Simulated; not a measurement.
A stack in vacuum: TiSe2 (1×1) on TaSe2 (1×1), started at parallel, no shift (TaSe2 trigonal-prismatic (1H); TiSe2 octahedral (1T); facing Se atop Se, which symmetry holds and which is mostly a maximum against sliding; layers strained to one cell).

Computed with PBE+D3(BJ) (plane waves to 420 eV, PAW). Spin–orbit coupling is left out; the runs are not spin-polarised. Its k-point mesh 15×15×1, Fermi–Dirac width 0.05 eV. A dipole correction is on.

### Question
Predict its spacing and binding.

### Answer
```
Quantity                                                                  Value
-------------------------------------------------------------  ----------------
gap between facing atomic planes                                         3.45 Å
step of the vacuum level across the stack (top less bottom)            -0.13 eV
in-plane strain of TiSe2 against the same sheet relaxed alone            -1.3 %
interaction energy of the frozen layers                            -24.1 meV/Å²
interaction energy without the D3 term at this geometry             +3.6 meV/Å²
work functions of the lower and upper faces                    5.39 and 5.27 eV
```
